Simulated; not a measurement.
Output of an unnamed-code run (abridged):

```
WARN the atoms were moved onto the symmetric positions of the space group found under crystal.symmetry.tolerance 1.0e-5 (fractional …
WARN basis.ecutwfc = 420 eV, the default
WARN dft: RAYON_NUM_THREADS=1 ignored (pool sized by the plan → 1); use --threads N
Pseudopotentials: kind: paw
Pseudopotential: Mn, paw, valence charge 15
Pseudopotential: Zn, paw, valence charge 12
Crystal: 4 atoms, lattice volume = 56.346 Å³
Basis set: ecut = 420 eV, 1091 PW (Γ), exchange–correlation on 40×40×120 points (8 copies of the dense FFT grid, shifted against one another)
Bands: 33, of which v1, the nominal top of the filled ones, is band 26 counted from 1 (25 counted from 0)
Symmetry: 12 space group operations
Space group: P-6m2 (ITA 187), of the structure as read, at distance tolerance 3.8e-5 Å
Magnetic group: BNS 187.209 (UNI 1439), of the structure as read, at distance tolerance 3.8e-5 Å
k-points: 32 of 363 (time reversal used)
PAW frozen core: Mn, regenerated for the run's functional, and the local potential with it
PAW frozen core: Zn, regenerated for the run's functional, and the local potential with it
Initial density: superposition of atomic densities (chi_scale 0.1, normalization cell)
Starting moments: Σ|m| = 4 μB on 1 of 4 sites
Initial wavefunctions: pseudopotential atomic-orbital guess
Eigensolver: davidson
Functional: x = pbesol(κ = 0.804, μ = 0.12345679012345678), c = pbesol(β = 0.046)
SCF iter   1: F=—  HF=-13712.291097 eV  |F-HF|=—  |Δ(HF+E_count)|=         —  Δρ=9.16e-2 (↑7.67e-2 ↓9.16e-2)  dr2=1.25e1  dr2_m=2.76e0  M=2.100 μB ∫|m|=2.429 μB  β_m=0.30  ethr=3.10e-3  ⟨swp⟩=6.7  Hψ=10203  notcnv=0
Mixer restart at iter 1: flushing history
all-band conjugate gradients solve this SCF's bands
preconditioner: auto → Kerker (q_TF=auto, 2.683 Å⁻¹)
spin=Collinear: Kerker preconditioning applied to the charge; magnetization (m = ρ↑ − ρ↓) channel mixes plain (no charge-response kernel on spin).
SCF iter   2: F=—  HF=-13711.839575 eV  |F-HF|=—  |Δ(HF+E_count)|=   4.52e-1  Δρ=6.40e-2 (↑4.54e-2 ↓6.40e-2)  dr2=8.76e0  dr2_m=1.33e0  M=2.087 μB ∫|m|=2.450 μB  β_m=0.54  ethr=3.10e-3  ⟨swp⟩=2.0  Hψ=4248  notcnv=0  defer=124
   [... lines left out ...]
SCF iter  12: F=—  HF=-13711.116313 eV  |F-HF|=—  |Δ(HF+E_count)|=   2.78e-8  Δρ=2.95e-5 (↑2.95e-5 ↓1.67e-5)  dr2=7.78e-7  dr2_m=6.95e-8  M=2.440 μB ∫|m|=2.843 μB  β_m=0.63  ethr=8.98e-9  ⟨swp⟩=2.0  Hψ=3220  notcnv=0  defer=116
SCF iter  13: F=—  HF=-13711.116313 eV  |F-HF|=—  |Δ(HF+E_count)|=   3.69e-7  Δρ=1.18e-5 (↑8.34e-6 ↓1.18e-5)  dr2=2.08e-7  dr2_m=6.07e-9  M=2.439 μB ∫|m|=2.843 μB  β_m=0.72  ethr=1.53e-9  ⟨swp⟩=2.0  Hψ=3397  notcnv=0  defer=116
SCF iter  14: F=—  HF=-13711.116313 eV  |F-HF|=—  |Δ(HF+E_count)|=   2.17e-8  Δρ=6.51e-6 (↑6.51e-6 ↓2.38e-6)  dr2=4.90e-8  dr2_m=3.64e-9  M=2.439 μB ∫|m|=2.843 μB  β_m=0.72  ethr=4.08e-10  ⟨swp⟩=2.1  Hψ=3319  notcnv=0  defer=116
SCF iter  15: F=-13711.116313 eV  HF=-13711.116313 eV  |F-HF|=2.72e-8  |Δ(HF+E_count)|=   5.19e-9  Δρ=3.45e-6 (↑3.45e-6 ↓2.26e-6)  dr2=2.94e-8  dr2_m=2.44e-10  M=2.439 μB ∫|m|=2.843 μB  ethr=9.61e-11  ⟨swp⟩=8.6  Hψ=9473  notcnv=0
SCF 1 converged in 15 iterations: F = -13711.116313 eV  dr2 = 2.94e-8
Crystal: 4 atoms, lattice volume = 56.346 Å³
Initial density: read from a saved state, or passed on in memory by an earlier SCF of this step, an earlier step, the calling program or the single point that …
Starting moments: Σ|m| = 4 μB on 1 of 4 sites; this step starts from the density that it was given
Initial wavefunctions: those read from a saved state, or passed on in memory by an earlier step or the calling program
iter 1 solved again at ethr=5.77e-11 eV; its pass at ethr=1.96e-6 eV (dr2=2.94e-8 eV) is discarded
SCF iter   1: F=—  HF=-13711.116313 eV  |F-HF|=—  |Δ(HF+E_count)|=         —  Δρ=3.45e-6 (↑3.45e-6 ↓2.26e-6)  dr2=2.94e-8  dr2_m=2.45e-10  M=2.439 μB ∫|m|=2.843 μB  ethr=5.77e-11  ⟨swp⟩=1.0  Hψ=10112  notcnv=0
preconditioner: auto → Kerker (q_TF=auto, 2.683 Å⁻¹)
spin=Collinear: Kerker preconditioning applied to the charge; magnetization (m = ρ↑ − ρ↓) channel mixes plain (no charge-response kernel on spin).
SCF iter   2: F=—  HF=-13711.128362 eV  |F-HF|=—  |Δ(HF+E_count)|=   1.20e-2  Δρ=1.84e-2 (↑1.84e-2 ↓3.84e-3)  dr2=1.43e-1  dr2_m=5.26e-2  M=2.258 μB ∫|m|=2.602 μB  ethr=1.96e-6  ⟨swp⟩=1.0  Hψ=10263  notcnv=0
SCF iter   3: F=—  HF=-13711.117156 eV  |F-HF|=—  |Δ(HF+E_count)|=   1.12e-2  Δρ=2.43e-3 (↑2.43e-3 ↓1.37e-3)  dr2=1.04e-2  dr2_m=1.70e-4  M=2.445 μB ∫|m|=2.845 μB  ethr=1.96e-6  ⟨swp⟩=1.0  Hψ=6442  notcnv=0
an SCF towards the filling of the open d shells in which the orbitals that avoid the neighbouring atoms hold both spins ahead of the others, with the run's …
SCF converged after 15 iterations
Magnetization: 2.4395 μB (26.7197 up, 24.2803 down)
Absolute magnetization: 2.8510 μB (∫|ρ↑−ρ↓|, with the PAW one-centre terms)
Spin contamination: 0.1652 ħ² per cell (⟨S²⟩ above its minimum at these occupations)
   [... lines left out ...]
Free energy (F): -13711.116313 eV
Fermi energy:    12.401823 eV
   [... lines left out ...]
--- Stress (GPa, compression-positive) ---
       -6.496097       0.000000       0.000000
        0.000000      -6.496097       0.000000
        0.000000       0.000000      -6.669875
  P = ⅓ Tr σ = -6.5540 GPa (-65.540 kbar)
  The stress holds the Pulay correction. Without it, at fixed plane waves, as pw.x and ABINIT print it: P = -6.6922 GPa
--- Band table (eV; the first three rows and the last of 64) ---
  k-point 0 ↑: bands = ["-67.4438", "-36.4023", "-36.1418", "-36.1418", "2.1912", "3.7364", "3.9808", "4.8239", "4.8505", "4.8505", "5.0408", "5.0408", "5.1202", "5.1202", "5.2633", "5.2810", "5.2810", "5.4334", "5.5372", "5.5372", "5.5860", [...]
  k-point 1 ↑: bands = ["-67.4438", "-36.4023", "-36.1418", "-36.1418", "2.3271", "3.3107", "4.0695", "4.8099", "4.8502", "4.8502", "4.9073", "5.0430", "5.0430", "5.1150", "5.1150", "5.2858", "5.2858", "5.5391", "5.5391", "5.5825", "5.5825", [...]
  k-point 2 ↑: bands = ["-67.4414", "-36.3999", "-36.1594", "-36.1461", "2.4230", "3.9219", "4.0973", "4.7958", "4.8789", "4.8998", "4.9653", "5.0728", "5.0925", "5.1481", "5.1700", "5.2247", "5.2788", "5.3694", "5.5292", "5.5865", "5.5976", [...]
  k-point 31 ↓: bands = ["-64.6295", "-33.6823", "-33.6346", "-33.4810", "4.4830", "4.5903", "4.6147", "4.6613", "4.8267", "4.9550", "5.0040", "5.0506", "5.1069", "5.2208", "5.2610", "5.4196", "5.4618", "5.5144", "5.5601", "10.9874", "11.0486", [...]
```

The structure:

```
CELL_PARAMETERS angstrom
      2.72498     0.00000     0.00000
     -1.36249     2.35990     0.00000
      0.00000     0.00000     8.76211
ATOMIC_POSITIONS crystal
  Mn 0.66667 0.33333 0.00000
  Zn 0.66667 0.33333 0.50000
  Zn 0.33333 0.66667 0.24142
  Zn 0.33333 0.66667 0.75858
```
Moments meant for the start (each program seeds them in its own way; μB, in the order of the atoms Mn Zn Zn Zn): 4.0 0.0 0.0 0.0.

Reconstruct the input of this run.

Other spellings and defaults could give the same log, and not every line can be read from it. The input that was run (DFT, PBEsol, plane waves, PAW files made with PBE):

Unnamed-code input:
```yaml
crystal:
  lattice:
    - [2.724980, 0.000000, 0.000000]
    - [-1.362490, 2.359902, 0.000000]
    - [0.000000, 0.000000, 8.762110]
  atoms:
    - { symbol: Mn, position: [0.666667, 0.333333, 0.000000], spin: 4.0 }
    - { symbol: Zn, position: [0.666667, 0.333333, 0.500000] }
    - { symbol: Zn, position: [0.333333, 0.666667, 0.241420] }
    - { symbol: Zn, position: [0.333333, 0.666667, 0.758580] }
kpoints:
  mp_grid: { grid: [11, 11, 3] }
hamiltonian:
  xc: pbesol
  pseudopotentials: { paw: { folder: ./paw }, kind: paw }
magnetization:
  spin_polarized: true
scf:
  occupations: { method: gaussian, width: 0.1 eV }
output:
  forces: true
  eigenvalues: true
  stress: true
```

The starting cell comes from a database of computed structures (which also holds hypothetical and non-ambient phases and stackings), without a prior relaxation at this level. With one magnetic atom in the cell only a parallel order is possible. With a pressure of about -7 GPa the cell is away from its equilibrium volume at this level. The unnamed code's pressure includes its estimate of the finite-basis (Pulay) stress.

The unnamed code is an electronic-structure program.
